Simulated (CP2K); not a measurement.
**CP2K run on the (001) slab of PbTe (cut from a parent of space group no. 225; 4 atoms in the cell): self-consistent single point**

Level of theory: PBE, GPW, DZVP-MOLOPT-SR-GTH basis, GTH-PBE potentials (GTH_POTENTIALS) (CP2K 2026.2).

Input:

```
&GLOBAL
  PROJECT bulk
  RUN_TYPE ENERGY_FORCE
  PRINT_LEVEL LOW
&END GLOBAL
&FORCE_EVAL
  METHOD Quickstep
  STRESS_TENSOR ANALYTICAL
  &DFT
    BASIS_SET_FILE_NAME BASIS_MOLOPT
    POTENTIAL_FILE_NAME GTH_POTENTIALS
    &QS
      METHOD GPW
      EPS_DEFAULT 1E-10
    &END QS
    &MGRID
      CUTOFF 400
      REL_CUTOFF 60
      NGRIDS 4
    &END MGRID
    &SCF
      SCF_GUESS ATOMIC
      EPS_SCF 1E-7
      MAX_SCF 100
      ADDED_MOS 5
      &DIAGONALIZATION
        ALGORITHM STANDARD
      &END DIAGONALIZATION
      &MIXING
        METHOD BROYDEN_MIXING
        ALPHA 0.2
        NBUFFER 10
        BETA 1.5
      &END MIXING
      &SMEAR ON
        METHOD FERMI_DIRAC
        ELECTRONIC_TEMPERATURE [K] 580.23
      &END SMEAR
    &END SCF
    &KPOINTS
      SCHEME MONKHORST-PACK 4 4 1
      GAMMA_CENTERED T
    &END KPOINTS
    &XC
      &XC_FUNCTIONAL PBE
      &END XC_FUNCTIONAL
    &END XC
    &PRINT
      &MO
        EIGENVALUES T
        OCCUPATION_NUMBERS T
        NDIGITS 8
        FILENAME mo
        &EACH
          QS_SCF 0
        &END EACH
        ADD_LAST NUMERIC
      &END MO
      &MULLIKEN OFF
      &END MULLIKEN
    &END PRINT
  &END DFT
  &SUBSYS
    &CELL
      A 4.55420600 0.00000000 0.00000000
      B -4.55420600 4.55420600 0.00000000
      C 0.00000000 0.00000000 17.22030600
      PERIODIC XYZ
    &END CELL
    &COORD
      Pb       0.00000000     0.00000000    10.22030327
      Pb      -2.27710300     2.27710300     7.00000273
      Te      -2.27710300     2.27710300    10.22030327
      Te       0.00000000     0.00000000     7.00000273
    &END COORD
    &KIND Pb
      BASIS_SET DZVP-MOLOPT-SR-GTH-q4
      POTENTIAL GTH-PBE-q4
    &END KIND
    &KIND Te
      BASIS_SET DZVP-MOLOPT-SR-GTH-q6
      POTENTIAL GTH-PBE-q6
    &END KIND
  &END SUBSYS
  &PRINT
    &FORCES ON
    &END FORCES
    &STRESS_TENSOR ON
    &END STRESS_TENSOR
  &END PRINT
&END FORCE_EVAL
```

Output, abridged:

```
 GLOBAL| Method name                                                        CP2K
 GLOBAL| Project name                                                       bulk
 GLOBAL| Run type                                                   ENERGY_FORCE

 TOTAL NUMBERS AND MAXIMUM NUMBERS

  Total number of            - Atomic kinds:                                   2
                             - Atoms:                                          4
                             - Shell sets:                                     4
                             - Shells:                                        20
                             - Primitive Cartesian functions:                 20
                             - Cartesian basis functions:                     56
                             - Spherical basis functions:                     52

  Maximum angular momentum of- Orbital basis functions:                        2
                             - Local part of the GTH pseudopotential:          0
                             - Non-local part of the GTH pseudopotential:      4

 SCF PARAMETERS         Density guess:                                    ATOMIC
                        max_scf:                                             100
                        max_diis:                                              4
                        eps_scf:                                        1.00E-07
                        eps_diis:                                       1.00E-01
                        eps_eigval:                                     1.00E-05
                        level_shift [a.u.]:                             0.000000
                        added MOs                                         5    0
                        Mixing method:                            BROYDEN_MIXING
                                                charge density mixing in g-space
                        Smear method:                                FERMI_DIRAC
                        Electronic temperature [K]:                        580.2
                        Electronic temperature [a.u.]:                  1.84E-03
                        Accuracy threshold:                             1.00E-10
                        No outer SCF

 Extrapolation method: initial_guess

 Number of electrons:                                                         20
 Number of occupied orbitals:                                                 10
 Number of molecular orbitals:                                                15

 Number of orbital functions:                                                 52
 Number of independent orbital functions:                                     52

 SCF WAVEFUNCTION OPTIMIZATION

  Step     Update method      Time    Convergence         Total energy    Change
     1 NoMix/Diag. 0.20E+00      -     0.42365788       -23.4944165401 -2.35E+01
     2 Broy./Diag. 0.20E+00      -     0.01749611       -23.2403599056  2.54E-01
     3 Broy./Diag. 0.20E+00      -     0.12902940       -23.3059349431 -6.56E-02
     4 Broy./Diag. 0.20E+00      -     0.00302837       -23.5472481513 -2.41E-01
     5 Broy./Diag. 0.20E+00      -     0.01438349       -23.5197983574  2.74E-02
     6 Broy./Diag. 0.20E+00      -     0.00119593       -23.5368192033 -1.70E-02
     7 Broy./Diag. 0.20E+00      -     0.00355923       -23.4928785715  4.39E-02
   [... 21 lines left out ...]
    29 Broy./Diag. 0.20E+00      -     0.00000108       -23.5115227344 -8.91E-06
    30 Broy./Diag. 0.20E+00      -     0.00000050       -23.5115190727  3.66E-06
    31 Broy./Diag. 0.20E+00      -     0.00000011       -23.5115177525  1.32E-06
    32 Broy./Diag. 0.20E+00      -     0.00000024       -23.5115155259  2.23E-06
    33 Broy./Diag. 0.20E+00      -     0.00000003       -23.5115148840  6.42E-07

  *** SCF run converged in    33 steps ***

  Electronic density on regular grids:        -20.0000000000        0.0000000000
  Core density on regular grids:               19.9999999928       -0.0000000072
  Total charge density on r-space grids:       -0.0000000072
  Total charge density g-space grids:          -0.0000000072

  Overlap energy of the core charge distribution:               0.00000000002169
  Self energy of the core charge distribution:                -49.94185139491211
  Core Hamiltonian energy:                                     10.06725047004891
  Hartree energy:                                              21.93834102937374
  Exchange-correlation energy:                                 -5.57525495373935
  Electronic entropic energy:                                  -0.00000003481750
  Fermi energy:                                                -0.02872299147183

  Total energy:                                               -23.51151488402451
  Total energy (extrapolated to T->0):                        -23.51151486661576

 ENERGY| Total FORCE_EVAL ( QS ) energy [hartree]            -23.511516308439184

 FORCES| Atomic forces [hartree/bohr]
 FORCES|   Atom     x               y               z               |f|
 FORCES|      1  4.20552729E-17 -1.00180784E-16 -1.22487755E-02   1.22487755E-02
 FORCES|      2 -1.35970477E-15 -1.19302770E-15  1.22487755E-02   1.22487755E-02
 FORCES|      3  2.03618769E-16 -5.18830928E-15 -5.93719729E-03   5.93719729E-03
 FORCES|      4 -3.36756470E-15 -5.77428525E-16  5.93719744E-03   5.93719744E-03
 FORCES| Sum    -4.48159542E-15 -7.05894628E-15  1.59679409E-10
 FORCES| Total atomic force                                       1.59679409E-10

 STRESS| Analytical stress tensor [bar]
 STRESS|                        x                   y                   z
 STRESS|      x        9.14182021204E+03  -6.29490012538E-02  -1.15748027907E-10
 STRESS|      y       -6.29490012538E-02   9.14168921407E+03   1.13624214481E-10
 STRESS|      z       -1.15748027907E-10   1.13624214481E-10  -1.35104550106E+04
 STRESS| 1/3 Trace                                             1.59101813851E+03
```

The run converged in 33 iterations.

The starting cell has typed, rounded lattice constants, without a prior relaxation at this level. The slab is cut from that crystal, and its faces are unrelaxed. Its lattice was rescaled by up to half a per cent. Spin polarisation is off, though cut faces can carry moments; a gap of a slab can lie between surface states. Values carry the incompleteness of an atom-centred basis.

Cost on one core of a shared machine: roughly 70 s.
